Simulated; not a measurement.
```yaml
crystal:
  lattice:
    - [3.98452, 0.00000, 0.00000]
    - [0.00000, 3.98452, 0.00000]
    - [0.00000, 0.00000, 3.98452]
  atoms:
    - { symbol: Sr, position: [0.00000, 0.00000, 0.00000] }
    - { symbol: Ti, position: [0.50000, 0.50000, 0.50000] }
    - { symbol: O, position: [0.50000, 0.00000, 0.50000] }
    - { symbol: O, position: [0.00000, 0.50000, 0.50000] }
    - { symbol: O, position: [0.50000, 0.50000, 0.00000] }
```

No spin polarisation.

Level of theory: PBEsol, spin-orbit coupling left out. k-mesh 9×9×9 (Γ-centred); smearing 0.05 eV (Fermi–Dirac).

Q: What band gap does the calculation give?

A: 1.72 eV.

The cells carry an imposed strain or load. No phonon test of stability was made. The final runs are not spin-polarised. The cell was made from SrTiO$_{3}$ in the cubic perovskite structure (space group Pm-3m, No. 221) by this change: isotropic strain +2.40 %. Many cubic perovskites are stable only at high temperature; tilts and polar distortions were not tested.
